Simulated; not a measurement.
# InP: response to strain

The reference is InP in the zinc blende structure (space group F-43m, No. 216; a = 5.907 Å). Axes: x, y, z lie along the cube axes.

Strains are applied to the cell and any free atomic positions relax; under biaxial strain the out-of-plane vector relaxes too.

Calculations: unnamed code, r2SCAN, PAW, cutoff 500 eV, no spin-orbit coupling.

Candidates:
(a) tensor shear ε_xy = −1.59 %
(b) biaxial strain −1.70 %, plane normal [111]
(c) isotropic strain −4.11 %
(d) uniaxial strain ε_xx = +1.56 %
(e) isotropic strain +0.69 %

For the base:

| Quantity | Result |
|---|---|
| Pressure | 0.00 GPa |

Notes on the quantities. pressure: mean of the normal stresses, compression positive.

Task: Order them by pressure, lowest first.

Result: (e) isotropic strain +0.69 % (-1.35 GPa), (d) uniaxial strain ε_xx = +1.56 % (-1.03 GPa), (a) tensor shear ε_xy = −1.59 % (0.01 GPa), (b) biaxial strain −1.70 %, plane normal [111] (1.74 GPa), (c) isotropic strain −4.11 % (11.41 GPa)

Stability against distortions to lower symmetry was not tested. No other phases were tried; the real material may already have changed phase under such loads.
